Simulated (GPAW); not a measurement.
# GPAW run on BiSb (R3m, 2 atoms in the cell): self-consistent single point

Method: PBEsol, GPAW PAW datasets PBEsol (made by gpaw-setup) (plane waves; GPAW 25.7.0).

Input:

```python
from ase import Atoms
from ase.units import GPa
from gpaw import GPAW, PW, FermiDirac

atoms = Atoms(['Sb', 'Bi'],
              cell=[[2.215164, 1.278925, 3.955274],
                    [-2.215164, 1.278925, 3.955274],
                    [0.000000, -2.557850, 3.955274]],
              scaled_positions=[[0.772241, 0.772241, 0.772241],
                                [0.231960, 0.231960, 0.231960]],
              pbc=True)

calc = GPAW(mode=PW(550),
            xc='PBEsol',
            kpts=(3, 3, 3),
            occupations=FermiDirac(0.1),
            nbands=-4,
            convergence={'forces': 0.001, 'bands': -2},
            symmetry={'symmorphic': False, 'tolerance': 0.0005},
            maxiter=120)

atoms.calc = calc

energy = atoms.get_potential_energy()
print('Energy (eV):', round(energy, 6))
forces = atoms.get_forces()
print('Forces (eV/Ang):')
print(forces.round(5))
stress = atoms.get_stress()
print('Stress (GPa, Voigt):', (stress / GPa).round(4))
```

Output, abridged:

```
Input parameters:
  convergence: {bands: -2,
                forces: 0.001}
  kpts: [3 3 3]
  maxiter: 120
  mode: {ecut: 550.0,
         name: pw}
  nbands: -4
  occupations: {fixmagmom: False,
                name: fermi-dirac,
                width: 0.1}
  symmetry: {symmorphic: False,
             tolerance: 0.0005}
  xc: PBEsol

species:
  Sb:
    name: Antimony
    Z: 51.0
    valence: 15
    core: 36
    charge: 0.0
    file: Sb.PBEsol.gz

    # Using partial waves for Sb as LCAO basis

  Bi:
    name: Bismuth
    Z: 83.0
    valence: 15
    core: 68
    charge: 0.0
    file: Bi.PBEsol.gz

    # Using partial waves for Bi as LCAO basis

Reference energy: -760898.679690  # eV

Spin-paired calculation

Convergence criteria:
 Maximum [total energy] change in last 3 cyles: 0.0005 eV / valence electron
 Maximum integral of absolute [dens]ity change: 0.0001 electrons / valence electron
 Maximum integral of absolute [eigenst]ate change: 4e-08 eV^2 / valence electron
 Maximum change in the atomic [forces] across last 2 cycles: 0.001 eV/Ang OR
Maximum error relative to the maximum force is below inf
 Maximum number of scf [iter]ations: 120

Symmetries present (total): 6
Symmetries with fractional translations: 0
27 k-points: 3 x 3 x 3 Monkhorst-Pack grid
6 k-points in the irreducible part of the Brillouin zone
       k-points in crystal coordinates                weights
   0:     0.00000000    0.00000000    0.00000000          1/27
   1:     0.33333333    0.00000000   -0.33333333          6/27
   2:     0.33333333    0.00000000    0.00000000          6/27
   3:     0.33333333    0.33333333   -0.33333333          6/27
   4:     0.33333333    0.33333333    0.00000000          6/27
   5:     0.33333333    0.33333333    0.33333333          2/27

Wave functions: Plane wave expansion
  Cutoff energy: 550.000 eV
  Number of coefficients (min, max): 1941, 2007
  Pulay-stress correction: 0.000000 eV/Ang^3 (de/decut=0.000000)

Occupation numbers: Fermi-Dirac:
  width: 0.1000  # eV

Eigensolver

Densities:
  Coarse grid: 27*27*27 grid
  Fine grid: 54*54*54 grid
  Total Charge: 0.000000

Density mixing:
  Method: separate
  Backend: pulay
  Linear mixing parameter: 0.05
  old densities: 5
  Damping of long wavelength oscillations: 50

Hamiltonian:
  XC and Coulomb potentials evaluated on a 54*54*54 grid
  External potential:
    NoExternalPotential

XC parameters: PBEsol with 2 nearest neighbor stencil

Number of atoms: 2
Number of atomic orbitals: 18
Number of bands in calculation: 19
Number of valence electrons: 30
Bands to converge: 17

Density initialized from atomic densities
  18 bands from LCAO basis set
  1 band from random numbers

Atomic positions and initial magnetic moments

Positions:
   0 Sb    -0.000000    0.000000    9.163274    ( 0.0000,  0.0000,  0.0000)
   1 Bi    -0.000000    0.000000    2.752396    ( 0.0000,  0.0000,  0.0000)

Unit cell:
           periodic     x           y           z      points  spacing
  1. axis:    yes    2.215164    1.278925    3.955274    27     0.1352
  2. axis:    yes   -2.215164    1.278925    3.955274    27     0.1352
  3. axis:    yes    0.000000   -2.557850    3.955274    27     0.1352

  Lengths:   4.710286   4.710286   4.710285
  Angles:   56.105227  56.105227  56.105243

Effective grid spacing dv^(1/3) = 0.1506

     iter     time        total  log10-change:
                         energy   eigst   dens  force
iter:   1 --:--:--   -10.026529   +0.76
iter:   2 --:--:--   -10.072795   +0.12  -1.70
iter:   3 --:--:--   -10.073959   -0.78  -1.71
iter:   4 --:--:--   -10.073003c  -1.83  -1.74
iter:   5 --:--:--   -10.079254c  -2.50  -2.17
iter:   6 --:--:--   -10.064172   -2.84  -2.09
iter:   7 --:--:--   -10.064580   -3.91  -2.77
iter:   8 --:--:--   -10.064657c  -4.70  -2.75
iter:   9 --:--:--   -10.064194c  -4.27  -2.74
iter:  10 --:--:--   -10.064172c  -4.65  -3.06
iter:  11 --:--:--   -10.064219c  -5.25  -3.26
iter:  12 --:--:--   -10.064249c  -4.90  -3.22
iter:  13 --:--:--   -10.064242c  -5.68  -3.76
iter:  14 --:--:--   -10.064246c  -6.58  -3.83
iter:  15 --:--:--   -10.064245c  -7.24  -3.93
iter:  16 --:--:--   -10.064241c  -6.69  -3.82
iter:  17 --:--:--   -10.064242c  -7.55c -3.98
iter:  18 --:--:--   -10.064241c  -7.14  -3.96
iter:  19 --:--:--   -10.064241c  -7.48c -3.94
iter:  20 --:--:--   -10.064240c  -7.12  -3.97
iter:  21 --:--:--   -10.064241c  -7.69c -4.06c
iter:  22 --:--:--   -10.064241c  -8.03c -4.11c -2.84
iter:  23 --:--:--   -10.064240c  -7.24  -4.21c
iter:  24 --:--:--   -10.064240c  -8.61c -4.47c -2.43
iter:  25 --:--:--   -10.064240c  -8.15c -4.46c -2.47
iter:  26 --:--:--   -10.064240c  -8.23c -4.60c -2.74
iter:  27 --:--:--   -10.064240c  -7.88c -4.71c -2.19
iter:  28 --:--:--   -10.064240c  -8.78c -4.89c -3.04c

Converged after 28 iterations.

Dipole moment: (-0.000000, -0.000000, -0.895981) |e|*Ang

Energy contributions relative to reference atoms: (reference = -760898.679690)

Kinetic:        +15.217143
Potential:      -15.194727
External:        +0.000000
XC:              -8.794930
Entropy (-ST):   -0.000665
Local:           -1.291393
SIC:             +0.000000
--------------------------
Free energy:    -10.064573
Extrapolated:   -10.064240

Showing only first 2 kpts
 Kpt  Band  Eigenvalues  Occupancy
  0    13      4.57950    1.99999
  0    14      4.57951    1.99999
  0    15      7.98495    0.00000
  0    16      8.74836    0.00000

  1    13      3.59626    2.00000
  1    14      3.66477    2.00000
  1    15      8.20364    0.00000
  1    16      8.47210    0.00000

Fermi level: 5.85629

Gap: 1.418 eV
Transition (v -> c):
  (s=0, k=2, n=14, [0.33, 0.00, 0.00]) -> (s=0, k=2, n=15, [0.33, 0.00, 0.00])
No difference between direct/indirect transitions
Energy (eV): -10.06424

Forces in eV/Ang:
  0 Sb    0.00000    0.00000   -0.15519
  1 Bi    0.00000    0.00000    0.15730

Stress tensor:
    -0.001801     0.000000    -0.000000
    -0.000000    -0.001801     0.000000
    -0.000000     0.000000     0.014342
Stress (GPa, Voigt): [-0.2885 -0.2885  2.2979  0.     -0.      0.    ]
```

The run converged in 28 iterations. GPAW prints stress with tension positive.

The starting cell comes from a database of computed structures (which also holds hypothetical and non-ambient phases and stackings), without a prior relaxation at this level. Its lattice was rescaled by up to half a per cent. One atom was moved a little off its site on purpose. Spin-orbit coupling is off. The printed gap of 1.418 eV is only the gap on this coarse 3 × 3 × 3 mesh, which misses the zone-boundary points L and T, near which the band edges of Bi–Sb crystals lie. It is no estimate of the material's gap: such crystals are semimetals or very narrow-gap semiconductors. Energy, forces and stress aren't converged in k-points either.
